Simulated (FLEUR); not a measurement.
Several settings converged on a (001) slab of TiSe2 (cut from a parent of space group no. 164; 3 atoms in the cell)

```
TiSe2
1.0
    3.52938     0.00000     0.00000
   -1.76469     3.05653     0.00000
    0.00000     0.00000    17.05589
Ti Se
1 2
Direct
  0.00000   0.00000   0.50000
  0.33333   0.66667   0.58959
  0.66667   0.33333   0.41041
```

Base method: PBE, all-electron FLAPW (FLEUR, film geometry), scalar-relativistic valence run with FLEUR.

Base settings: Kmax = 3.7 1/bohr; GmaxXC = 14.8 1/bohr; xcFunctional = pbe; jspins = 1; l_soc = F; mode = hist; fermiSmearingEnergy = 0.00367493 Htr; mesh (inpgen div1-3) = 5 5 1; inpgen gamma flag = false; Gmax = 14.8 1/bohr.

Core times come from one kind of shared machine, to one figure; runs under 30 s give none.

**The basis cutoff**

Moved along: Gmax, GmaxXC.

The mesh stays at the base's, so the ladder's end is converged at best in this setting alone.

Only quantities that move along the ladder and can be compared are tabulated.

```csv
Kmax,free energy less the last step's (meV/atom),largest difference of a force vector from the last step's (eV/Å),core time / last (rough)
2.62 1/bohr,2304.55,0.008,0.1
2.87 1/bohr,1089.53,0.068,0.2
3.1 1/bohr,538.20,0.044,0.1
3.41 1/bohr,201.61,0.026,0.1
3.7 1/bohr,81.40,0.003,0.2
4.05 1/bohr,28.07,0.000,0.2
4.53 1/bohr,6.50,0.006,0.3
5.23 1/bohr,0.00,0.000,1
```

Coarsest Kmax that holds the free energy within 5 meV/atom: not settled: the last two steps still differ by 6.5 meV/atom, over half the tolerance, so the ladder does not show it.

Coarsest Kmax that holds the forces within 0.02 eV/Å of the last step, with all finer ones: 3.7 1/bohr, at about 0.2 of the last step's time; the step before is off by 0.026 eV/Å.

**The setting dTilda**

The mesh stays at the base's, so the ladder's end is converged at best in this setting alone.

Only quantities that move along the ladder and can be compared are tabulated.

| dTilda | free energy less the last step's (meV/atom) | largest difference of a force vector from the last step's (eV/Å) | core time / last (rough) |
|---|---|---|---|
| 14.05 bohr | 45.12 | 0.056 | 1 |
| 15.05 bohr | 23.61 | 0.000 | 0.9 |
| 16.05 bohr | 16.06 | 0.002 | 0.9 |
| 17.05 bohr | 10.56 | 0.007 | 1 |
| 19.05 bohr | 0.00 | 0.000 | 1 |

Coarsest dTilda that holds the forces within 0.02 eV/Å of the last step, with all finer ones: 15.05 bohr; the step before is off by 0.056 eV/Å.

Coarsest dTilda that holds the free energy within 5 meV/atom: not settled: the last two steps still differ by 11 meV/atom, over half the tolerance, so the ladder does not show it.

On the base run: the starting cell has typed, rounded lattice constants, without a prior relaxation at this level. The slab is cut from that crystal, and its faces are unrelaxed. Its lattice was rescaled by up to half a per cent. Spin polarisation is off, so a magnetic state, if there is one, cannot be reached. Values depend on the basis (sphere radii, cutoffs, local orbitals), which need not be converged.
